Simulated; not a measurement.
KTaO3, response to strain

The reference is KTaO₃ in the cubic perovskite structure (space group Pm-3m, No. 221; a = 3.9893 Å). Axes: x, y, z lie along the cube axes.

Strains are applied to the cell, and atomic positions relax only as far as the strained cell's symmetry allows, so Ta stays centred in its octahedron and polar displacements, which large tensile strain can favour, are excluded; under biaxial strain the out-of-plane vector relaxes too.

All numbers come from r2SCAN, PAW, 500 eV (no SOC), earlier PAW set.

| change | band gap | smallest direct gap | volume per atom |
|---|---|---|---|
| base | 2.64 eV | 3.30 eV | 12.70 Å³ |
| biaxial strain −1.16 %, plane normal [001], relaxed out of plane | 2.67 eV | 3.32 eV | 12.46 Å³ |
| biaxial strain +3.15 %, plane normal [001], relaxed out of plane | (withheld) | 3.09 eV | 13.37 Å³ |
| biaxial strain −4.49 %, plane normal [111], relaxed out of plane | 2.56 eV | 3.06 eV | (withheld) |
| isotropic strain −1.22 % | 2.74 eV | 3.37 eV | 12.24 Å³ |
| isotropic strain +1.29 % | 2.54 eV | 3.20 eV | 13.20 Å³ |
| isotropic strain +5.40 % | 2.20 eV | (withheld) | 14.87 Å³ |
| uniaxial strain ε_zz = +5.92 % | 2.40 eV | 2.99 eV | 13.45 Å³ |
| tensor shear ε_xz = −3.10 % | 2.48 eV | 3.00 eV | 12.69 Å³ |

### Question
Some entries are withheld; estimate them.

### Answer

- biaxial strain +3.15 %, plane normal [001], relaxed out of plane, band gap: 2.41 eV
- biaxial strain −4.49 %, plane normal [111], relaxed out of plane, volume per atom: 12.03 Å³
- isotropic strain +5.40 %, smallest direct gap: 2.87 eV

Spin-orbit coupling, missing from the scalar runs, can matter with Ta. Stability against distortions was not tested.
